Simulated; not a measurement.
The reference is ZnInGaO4 (space group R3m, No. 160; a = 3.3148 Å, c = 25.7511 Å (hexagonal axes)). This is an ordered model with Ga and Zn in separate layers; in the real crystal they are mixed on the same sites.

Levels (PAW): PBEsol (420 eV, scalar-relativistic without spin-orbit coupling); r2SCAN (500 eV, no spin-orbit coupling).

Its gap is 1.17 eV with PBEsol and 1.74 eV with r2SCAN.

It is then changed as follows: cell and atoms relaxed at a pressure of 7 GPa.

With PBEsol the gap becomes 1.32 eV.

Task: If the r2SCAN correction stayed the same, what would the r2SCAN gap be, and what does the r2SCAN run give?

Result: A rigid correction of +0.57 eV gives 1.89 eV. The r2SCAN run gives 1.89 eV, so the two effects roughly add.

Single points use the geometry relaxed with PBEsol. Load acts through the strain it causes; cell and atoms are relaxed under it. Whether these cells are dynamically stable was not tested. No other phases were tried under pressure.
